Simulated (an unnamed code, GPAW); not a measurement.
An unnamed-code input for a self-consistent single point of Cu3AsS4 (P-43m, 8 atoms in the cell) (DFT, PBEsol, plane waves, PAW files made with PBE):

Unnamed-code input:
```yaml
# Cu3AsS4
crystal:
  lattice:
    - [5.142981, 0.000000, 0.000000]
    - [0.000000, 5.142981, 0.000000]
    - [0.000000, 0.000000, 5.142981]
  atoms:
    - { symbol: Cu, position_ang: [0.000000, 2.571490, 2.571490] }
    - { symbol: Cu, position_ang: [2.571490, 0.000000, 2.571490] }
    - { symbol: Cu, position_ang: [2.571490, 2.571490, 0.000000] }
    - { symbol: As, position_ang: [0.000000, 0.000000, 0.000000] }
    - { symbol: S, position_ang: [1.299528, 3.843453, 3.843453] }
    - { symbol: S, position_ang: [3.843453, 3.843453, 1.299528] }
    - { symbol: S, position_ang: [3.843453, 1.299528, 3.843453] }
    - { symbol: S, position_ang: [1.299528, 1.299528, 1.299528] }
basis:
  ecutwfc: 420.0 eV
kpoints:
  mp_grid: { grid: [7, 7, 7] }
hamiltonian:
  xc: pbesol
  pseudopotentials: { paw: { folder: ./paw }, kind: paw }
scf:
  occupations: { method: fermi_dirac, width: 0.1 eV }
output:
  forces: true
  eigenvalues: true
  stress: true
```

Give the GPAW input for the same structure, mesh, smearing and functional.

One input that does it (others would too):

```python
from ase import Atoms
from ase.units import GPa
from gpaw import GPAW

atoms = Atoms(['Cu', 'Cu', 'Cu', 'As', 'S', 'S', 'S', 'S'],
              cell=[[5.142981, 0.000000, 0.000000],
                    [0.000000, 5.142981, 0.000000],
                    [0.000000, 0.000000, 5.142981]],
              scaled_positions=[[0.000000, 0.500000, 0.500000],
                                [0.500000, 0.000000, 0.500000],
                                [0.500000, 0.500000, 0.000000],
                                [0.000000, 0.000000, 0.000000],
                                [0.252680, 0.747320, 0.747320],
                                [0.747320, 0.747320, 0.252680],
                                [0.747320, 0.252680, 0.747320],
                                [0.252680, 0.252680, 0.252680]],
              pbc=True)

calc = GPAW(mode={'name': 'pw', 'ecut': 800},
            xc='PBEsol',
            kpts=(7, 7, 7),
            occupations={'name': 'fermi-dirac', 'width': 0.1},
            nbands=-12,
            convergence={'forces': 0.001},
            symmetry={'symmorphic': False, 'tolerance': 0.0005},
            maxiter=120)

atoms.calc = calc

energy = atoms.get_potential_energy()
print('Energy (eV):', round(energy, 6))
forces = atoms.get_forces()
print('Forces (eV/Ang):')
print(forces.round(5))
stress = atoms.get_stress()
print('Stress (GPa, Voigt):', (stress / GPa).round(4))
```

Basis, cutoffs, solver keys and any potentials are the target program's own. This input uses DFT PBEsol, plane waves, GPAW PAW datasets PBEsol (made by gpaw-setup).

The starting cell comes from a database of computed structures (which also holds hypothetical and non-ambient phases and stackings), without a prior relaxation at this level. Its lattice was rescaled by a random factor within 2.5 % of one.
